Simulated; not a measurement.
Input and output of a self-consistent single point for MgO2H2 (P-3m1, 5 atoms in the cell) (unnamed code)

Level of theory: PBEsol, default PAW files made with PBE (plane waves; the unnamed code).

This input was run:

Unnamed-code input:
```yaml
# Mg(HO)2
crystal:
  lattice:
    - [3.142000, 0.000000, 0.000000]
    - [-1.571000, 2.721052, 0.000000]
    - [0.000000, 0.000000, 4.766000]
  atoms:
    - { symbol: Mg, position: [0.000000, 0.000000, 0.000000] }
    - { symbol: O, position: [0.333333, 0.666667, 0.221600] }
    - { symbol: O, position: [0.666667, 0.333333, 0.778400] }
    - { symbol: H, position: [0.333333, 0.666667, 0.430300] }
    - { symbol: H, position: [0.666667, 0.333333, 0.569700] }
basis:
  ecutwfc: 420.0 eV
kpoints:
  mp_grid: { grid: [10, 10, 6] }
hamiltonian:
  xc: pbesol
  pseudopotentials: { kind: paw }
scf:
  occupations: { method: cold, width: 0.1 eV }
output:
  forces: true
  eigenvalues: true
  stress: true
```

Log, with long lists cut:

```
WARN the atoms were moved onto the symmetric positions of the space group found under crystal.symmetry.tolerance 1.0e-5 (fractional …
WARN dft: RAYON_NUM_THREADS=1 ignored (pool sized by the plan → 1); use --threads N
Pseudopotentials: kind: paw
Pseudopotential: Mg, paw, valence charge 10
Pseudopotential: O, paw, valence charge 6
Pseudopotential: H, paw, valence charge 1
Crystal: 5 atoms, lattice volume = 40.747 Å³
Basis set: ecut = 420 eV, 783 PW (Γ), exchange–correlation on 48×48×64 points (8 copies of the dense FFT grid, shifted against one another)
Bands: 17, of which v1, the nominal top of the filled ones, is band 12 counted from 1 (11 counted from 0)
Symmetry: 12 space group operations
Space group: P-3m1 (ITA 164), of the structure as read, at distance tolerance 3.4e-5 Å
k-points: 72 of 600
PAW frozen core: Mg, regenerated for the run's functional, and the local potential with it
PAW frozen core: O, regenerated for the run's functional, and the local potential with it
Initial density: superposition of atomic densities (neutral atoms: chi_scale 0, normalization atom), corrected by the library's trained network
Initial wavefunctions: pseudopotential atomic-orbital guess
Eigensolver: davidson
Functional: x = pbesol(κ = 0.804, μ = 0.12345679012345678), c = pbesol(β = 0.046)
SCF iter   1: F=—  HF=-3068.795444 eV  |F-HF|=—  |Δ(HF+E_count)|=         —  Δρ=1.22e-2  dr2=4.76e-2  ethr=1.77e-3  ⟨swp⟩=5.1  Hψ=6270  notcnv=0
all-band conjugate gradients solve this SCF's bands
preconditioner: auto → none
SCF iter   2: F=—  HF=-3068.783963 eV  |F-HF|=—  |Δ(HF+E_count)|=   1.15e-2  S|Δr|=    0.00e0  Δρ=5.91e-3  dr2=8.59e-3  ethr=1.98e-4  ⟨swp⟩=2.0  Hψ=2496  notcnv=0  defer=66
SCF iter   3: F=—  HF=-3068.781420 eV  |F-HF|=—  |Δ(HF+E_count)|=   2.54e-3  S|Δr|=    0.00e0  Δρ=1.49e-3  dr2=4.86e-4  ethr=3.58e-5  ⟨swp⟩=2.0  Hψ=1628  notcnv=0  defer=66
SCF iter   4: F=—  HF=-3068.781381 eV  |F-HF|=—  |Δ(HF+E_count)|=   3.83e-5  S|Δr|=    0.00e0  Δρ=3.73e-4  dr2=3.12e-5  ethr=2.02e-6  ⟨swp⟩=2.4  Hψ=2052  notcnv=0  defer=66
SCF iter   5: F=—  HF=-3068.781420 eV  |F-HF|=—  |Δ(HF+E_count)|=   3.85e-5  S|Δr|=    0.00e0  Δρ=6.28e-5  dr2=8.71e-7  ethr=1.30e-7  ⟨swp⟩=2.1  Hψ=1505  notcnv=0  defer=66
SCF iter   6: F=-3068.781421 eV  HF=-3068.781421 eV  |F-HF|=1.39e-8  |Δ(HF+E_count)|=   1.16e-6  S|Δr|=    0.00e0  Δρ=8.83e-6  dr2=1.22e-8  ethr=4.17e-10  ⟨swp⟩=8.9  Hψ=6091  notcnv=0
SCF 1 converged in 6 iterations: F = -3068.781421 eV  dr2 = 1.22e-8
SCF converged after 6 iterations
Stability not checked (fill_not_monotonic)
Free energy (F): -3068.781421 eV
Harris-Foulkes:  -3068.781421 eV  (|F-HF|=1.39e-8)
Internal energy: -3068.781421 eV  (E = F + TS)
E sigma→0 (E₀):  -3068.781421 eV
Fermi energy:    5.300403 eV
Step filling:    the computed levels leave a gap of 4.0667 eV = 40.7 smearing widths
--- Per-component energies (eV) ---
  E_band       = -396.251058
  E_kinetic    = 455.619787
  E_local      = -2501.054631  (includes V_loc(G=0)·N_el)
  E_nonlocal   = 195.619623
  E_hartree    = 900.640672
  E_xc         = -192.778452
  E_vxc        = -248.131918  (∫ρ·V_xc dr)
  E_paw        = -587.374015  (= ΣΔE_a)
  E_vpaw       = -99.589548  (= ΣTr[D̂ρ^β])
  E_aug_tail   = 0.002705  (compensation charges beyond the density's cutoff)
  E_ewald      = -1339.586548
  E_core_change = 0.129438  (= ΣΔE_core)
  E_smearing   = 0.000000  (= −TS)
  E_closure    = -0.000000  (closes the sum)
  Σ components = -3068.781421   (vs F -3068.781421, Δ=0.00e0)
--- Forces (eV/Å), atoms counted from 1 ---
  atom   1  Mg    -0.00000000     0.00000000     0.00000000
  atom   2  O      0.00000000    -0.00000000     0.81078394
  atom   3  O     -0.00000000     0.00000000    -0.81078394
  atom   4  H     -0.00000000    -0.00000000    -0.93182010
  atom   5  H      0.00000000     0.00000000     0.93182010
  max |Σ_I F_I| component: 1.11e-16 eV/Å
--- Stress (GPa, compression-positive) ---
       -0.042132       0.000000       0.000000
        0.000000      -0.042132      -0.000000
        0.000000      -0.000000     -10.629205
  P = ⅓ Tr σ = -3.5712 GPa (-35.712 kbar)
  The stress holds the Pulay correction. Without it, at fixed plane waves, as pw.x and ABINIT print it: P = -4.3445 GPa
--- Band table (eV; the first three rows and the last of 72) ---
  k-point 0: bands = ["-68.2693", "-35.2247", "-35.2031", "-35.2031", "-14.8522", "-13.6020", "-3.6865", "0.0365", "2.5275", "2.5275", "3.1956", "3.1956", "7.2623", "11.3773", "15.2482", "17.7642", "20.1172"]
  k-point 1: bands = ["-68.2693", "-35.2248", "-35.2031", "-35.2031", "-14.7806", "-13.7012", "-3.4790", "-0.2845", "2.5554", "2.5554", "3.1653", "3.1653", "7.6399", "11.4670", "14.9224", "17.1918", "19.9475"]
  k-point 2: bands = ["-68.2693", "-35.2248", "-35.2031", "-35.2031", "-14.5783", "-13.9575", "-2.9139", "-1.0471", "2.6227", "2.6227", "3.0942", "3.0942", "8.4952", "11.5179", "14.4550", "16.1125", "19.7842"]
  k-point 71: bands = ["-68.2660", "-35.2345", "-35.2266", "-35.2163", "-13.8117", "-13.7842", "-2.0587", "-1.9923", "0.9026", "1.4262", "1.8884", "1.9049", "11.8892", "12.5091", "13.6018", "15.7720", "16.0684"]
```

The run converged in 6 iterations.

The starting cell comes from a database of published, mostly measured structures (it also holds non-ambient and calculated ones), without a prior relaxation at this level. The atoms aren't at rest either: forces of up to 0.93 eV/Å pull O and H together along c, and these stretched O–H bonds add to the tension along that axis. The pressure of about -4 GPa therefore doesn't by itself show how far the cell is from its equilibrium volume at this level. The unnamed code's pressure includes its estimate of the finite-basis (Pulay) stress. Without the estimate this run gives -4.34 GPa.
